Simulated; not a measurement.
Base system: GaS (space group P6_3/mmc, No. 194; a = 3.5793 Å, c = 15.5652 Å; layered, stacked along the Cartesian z axis).

Method: DFT with r2SCAN+rVV10, PAW potentials and a 500 eV plane-wave cutoff, no spin-orbit coupling.

Before the change:

| Quantity | Result |
|---|---|
| Gap character | indirect, Γ → M |

Perturbation: hole doping at 3.0×10^21 cm⁻³ (0.518 per cell), with a uniform compensating background at fixed cell and a 300 K Fermi–Dirac width.

How does this affect the gap character?

The gap character stays indirect, Γ → M.

How does this affect the Fermi level from band edge?

The Fermi level relative to the doped band's edge (positive inside the band; to 0.05 eV) is +0.70 eV.

Carriers are added with a uniform compensating background; total energy and stress of such cells depend on the potential's zero and are not compared; many-body gap narrowing is missing at this level. No phonon test of stability was made.
